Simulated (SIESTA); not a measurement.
Input and output of a self-consistent single point for CdI2 (P6_3mc, 12 atoms in the cell) (SIESTA).

Method: GGA PBEsol, numerical atomic orbitals DZP, PseudoDojo PBEsol standard norm-conserving potentials (rewritten from UPF to PSML) (SIESTA 5.4.2).

```yaml
crystal:
  lattice:
    - [4.28701, 0.00000, 0.00000]
    - [-2.14351, 3.71266, 0.00000]
    - [0.00000, 0.00000, 29.12297]
  atoms:
    - { symbol: Cd, position: [0.33333, 0.66667, 0.75000] }
    - { symbol: Cd, position: [0.66667, 0.33333, 0.25000] }
    - { symbol: Cd, position: [0.33333, 0.66667, 0.00001] }
    - { symbol: Cd, position: [0.66667, 0.33333, 0.50001] }
    - { symbol: I, position: [0.33333, 0.66667, 0.19095] }
    - { symbol: I, position: [0.66667, 0.33333, 0.69095] }
    - { symbol: I, position: [0.00000, 0.00000, 0.80906] }
    - { symbol: I, position: [0.00000, 0.00000, 0.30906] }
    - { symbol: I, position: [0.00000, 0.00000, 0.05898] }
    - { symbol: I, position: [0.00000, 0.00000, 0.55898] }
    - { symbol: I, position: [0.66667, 0.33333, 0.94102] }
    - { symbol: I, position: [0.33333, 0.66667, 0.44102] }
```

Reference input (self-consistent single point, DFT, GGA PBEsol, numerical atomic orbitals DZP, PseudoDojo PBEsol standard norm-conserving potentials (rewritten from UPF to PSML)): XC.functional = GGA; XC.authors = PBEsol; potentials = PseudoDojo PBEsol standard; PAO.BasisSize = DZP; PAO.EnergyShift = 0.005 Ry; MeshCutoff = 400 Ry; kgrid.MonkhorstPack = 7 7 1; OccupationFunction = FD; ElectronicTemperature = 116.05 K; MaxSCFIterations = 150; SCF.Mixer.Method = Pulay; SCF.Mixer.Weight = 0.1. This run's input differs from it in these lines:

```diff
@@ -36,3 +36,3 @@
 PAO.EnergyShift              0.005 Ry
-MeshCutoff                   400 Ry
+MeshCutoff                   240 Ry
 %block kgrid.MonkhorstPack
```

Log, with long lists cut:

```
        iscf     Eharris(eV)        E_KS(eV)     FreeEng(eV)     dDmax    Ef(eV) dHmax(eV)
   scf:    1   -21862.090854   -21882.122341   -21882.122341  1.375729 -3.382188 11.743662
   scf:    2   -21890.409149   -21886.521284   -21886.521284  0.108701 -4.088113  8.548240
   scf:    3   -21892.134034   -21890.831034   -21890.831034  0.276105 -4.262962  0.544576
   scf:    4   -21891.040746   -21891.009745   -21891.009745  0.073998 -4.670543  0.571774
   scf:    5   -21891.028314   -21891.030193   -21891.030193  0.034480 -4.453436  0.260235
   [... 5 lines left out ...]
   scf:   11   -21891.035701   -21891.035701   -21891.035701  0.000120 -4.555937  0.000309
   scf:   12   -21891.035701   -21891.035701   -21891.035701  0.000031 -4.555950  0.000257
   scf:   13   -21891.035701   -21891.035701   -21891.035701  0.000110 -4.556050  0.000063
   scf:   14   -21891.035701   -21891.035701   -21891.035701  0.000010 -4.556063  0.000020
SCF Convergence by DM+H criterion
max |DM_out - DM_in|         :     0.0000095294
max |H_out - H_in|      (eV) :     0.0000202487
SCF cycle converged after 14 iterations

Using DM_out to compute the final energy and forces

siesta: E_KS(eV) =           -21891.0357

siesta: E_KS - E_eggbox =    -21891.0357

siesta: Atomic forces (eV/Ang):
     1    0.000004   -0.000002    0.001121
     2   -0.000004    0.000002    0.001121
     3    0.000004   -0.000003   -0.007044
     4   -0.000004    0.000003   -0.007044
     5   -0.000014    0.000008    0.179348
     6    0.000014   -0.000008    0.179348
     7   -0.000019    0.000011   -0.180479
     8    0.000019   -0.000011   -0.180479
     9   -0.000020    0.000011   -0.165005
    10    0.000020   -0.000011   -0.165005
    11    0.000013   -0.000008    0.172286
   [... lines left out ...]
siesta: FreeEng =    -21891.035701
siesta: Cell volume =        463.527322 Ang**3
siesta:         -20.10783171        -23.12443621  kBar
   [... lines left out ...]
     1     0.002072   19.997928  Cd
     2     0.002072   19.997928  Cd
     3    -0.000216   20.000216  Cd
     4    -0.000216   20.000216  Cd
     5    -0.001292    7.001292  I
     6    -0.001292    7.001292  I
     7    -0.001275    7.001275  I
     8    -0.001275    7.001275  I
     9     0.001145    6.998855  I
    10     0.001145    6.998855  I
    11    -0.000433    7.000433  I
    12    -0.000433    7.000433  I
 Total     0.000000
```

The run converged in 14 iterations. Against the reference run the free energy drops by 1.0 meV/atom, the pressure hardly changes (-2.02 to -2.01 GPa), the largest force stays at 0.180 eV/Å and the gap on the mesh stays at 2.510 eV.

The starting cell comes from a database of computed structures (which also holds hypothetical and non-ambient phases and stackings), without a prior relaxation at this level. Spin-orbit coupling is off. Values carry the incompleteness of an atom-centred basis.

Cost on one core of a shared machine: roughly 60 s.
